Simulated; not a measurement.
Surface: beta-cristobalite SiO2(100) with geminal silanols, 2x2 cell, lowest Si atoms H-capped and held; cell 10.3 x 10.3 Å; in-plane lattice constant set by hand; about 5 Å thick over its heavy atoms, 20 atoms held. Computed with PBE-D3(BJ) (plane waves to 420 eV, PAW). k mesh 1 x 1 x 1. The slab states were run without spin polarisation. A thicker slab, a larger cell or a denser mesh can move such energies by a tenth of an eV or more. All energies are electronic energies at 0 K, without vibrations. Relaxed states are local minima reached from one prepared geometry each.

One HF a cell is brought to the product of an earlier step (HF opens an Si-O bond of the cation that holds one F). Relaxed result near the molecule:

```
atom   x (Å)  y (Å)  z (Å)
-----  -----  -----  -----
Si(1)  0.389  5.442  5.709
Si(3)  6.103  4.128  6.416
Si(7)  5.178  8.236  3.930
O(13)  0.560  1.642  4.851
O(18)  5.123  3.890  5.131
O(19)  5.619  7.310  5.212
O(27)  6.473  8.460  2.939
O(36)  0.896  0.030  6.948
H(37)  1.346  0.767  7.393
O(40)  1.928  4.955  6.127
H(41)  2.613  5.632  6.243
O(42)  9.874  5.651  7.084
H(43)  8.913  5.545  7.023
O(44)  4.260  0.834  6.795
H(45)  3.624  1.574  6.729
H(47)  6.451  8.885  6.380
O(48)  6.912  2.915  7.068
H(49)  7.637  2.386  6.656
F(a0)  5.212  4.813  7.532
F(c0)  7.176  5.264  5.953
H(c1)  6.285  6.609  5.118
F(d0)  2.418  2.733  7.172
H(d1)  2.248  3.616  6.772
```

Question: What is the adsorption energy against the free HF and the slab before, and how much of it is dispersion?

Answer: -0.59 eV (negative: bound); the D3 term gives -0.15 eV of it. Hydrogen-bond contacts: H(d1)...O(40) 1.52 Å, F(d0)...H(45) 1.73 Å, F(d0)...H(37) 2.25 Å (weak).

The cristobalite slab is an idealised model of a hydroxylated silica surface, not a relaxed bulk phase.
